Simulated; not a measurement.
A structure of (SrHfO3)4/(LaScO3)4 cubic perovskite (001) superlattice on LaScO3 (SrHfO3 and LaScO3 held in this type, which need not be the stable form; untilted, as the cell's symmetry holds it, where a distortion can lie lower) off equilibrium:

```
CELL_PARAMETERS angstrom
      4.07074     0.00000     0.00000
      0.00000     4.07074     0.00000
      0.00000     0.00000    34.26520
ATOMIC_POSITIONS crystal
  Sr 0.00000 0.00000 0.01427
  O  0.50000 0.50000 0.00481
  Hf 0.50000 0.50000 0.06931
  O  0.50000 0.00000 0.06396
  O  0.00000 0.50000 0.06396
  Sr 0.00000 0.00000 0.13642
  O  0.50000 0.50000 0.12820
  Hf 0.50000 0.50000 0.19278
  O  0.50000 0.00000 0.18702
  O  0.00000 0.50000 0.18702
  Sr 0.00000 0.00000 0.25956
  O  0.50000 0.50000 0.25157
  Hf 0.50000 0.50000 0.31609
  O  0.50000 0.00000 0.31030
  O  0.00000 0.50000 0.31030
  Sr 0.00000 0.00000 0.38310
  O  0.50000 0.50000 0.37486
  Hf 0.50000 0.50000 0.43953
  O  0.50000 0.00000 0.43386
  O  0.00000 0.50000 0.43386
  La 0.00000 0.00000 0.51262
  O  0.50000 0.50000 0.49821
  Sc 0.50000 0.50000 0.56598
  O  0.50000 0.00000 0.55431
  O  0.00000 0.50000 0.55431
  La 0.00000 0.00000 0.64021
  O  0.50000 0.50000 0.62396
  Sc 0.50000 0.50000 0.69265
  O  0.50000 0.00000 0.68144
  O  0.00000 0.50000 0.68144
  La 0.00000 0.00000 0.76717
  O  0.50000 0.50000 0.75076
  Sc 0.50000 0.50000 0.81940
  O  0.50000 0.00000 0.80828
  O  0.00000 0.50000 0.80828
  La 0.00000 0.00000 0.89404
  O  0.50000 0.50000 0.87742
  Sc 0.50000 0.50000 0.94647
  O  0.50000 0.00000 0.93514
  O  0.00000 0.50000 0.93514
```

Calculation: PBE (plane waves to 420 eV, PAW). No spin–orbit coupling. Its k-point mesh 9×9×1, Fermi–Dirac width 0.05 eV.

Task: What forces act on the atoms (eV/Å, in the order given), and what is the pressure?

Result: 
```
atom     Fx     Fy      Fz
----  -----  -----  ------
Sr1   0.000  0.000   0.003
O2    0.000  0.000  -0.154
Hf3   0.000  0.000   0.007
O4    0.000  0.000  -0.030
O5    0.000  0.000  -0.030
Sr6   0.000  0.000  -0.076
O7    0.000  0.000   0.127
Hf8   0.000  0.000   0.013
O9    0.000  0.000  -0.022
O10   0.000  0.000  -0.022
Sr11  0.000  0.000  -0.057
O12   0.000  0.000   0.084
Hf13  0.000  0.000   0.008
O14   0.000  0.000  -0.026
O15   0.000  0.000  -0.026
Sr16  0.000  0.000  -0.089
O17   0.000  0.000   0.142
Hf18  0.000  0.000   0.119
O19   0.000  0.000  -0.023
O20   0.000  0.000  -0.023
La21  0.000  0.000   0.141
O22   0.000  0.000  -0.048
Sc23  0.000  0.000   0.017
O24   0.000  0.000  -0.059
O25   0.000  0.000  -0.059
La26  0.000  0.000   0.067
O27   0.000  0.000   0.022
Sc28  0.000  0.000   0.056
O29   0.000  0.000  -0.054
O30   0.000  0.000  -0.054
La31  0.000  0.000   0.019
O32   0.000  0.000  -0.007
Sc33  0.000  0.000   0.046
O34   0.000  0.000  -0.049
O35   0.000  0.000  -0.049
La36  0.000  0.000  -0.076
O37   0.000  0.000   0.116
Sc38  0.000  0.000   0.092
O39   0.000  0.000  -0.022
O40   0.000  0.000  -0.022
```

Pressure: 1.35 GPa.
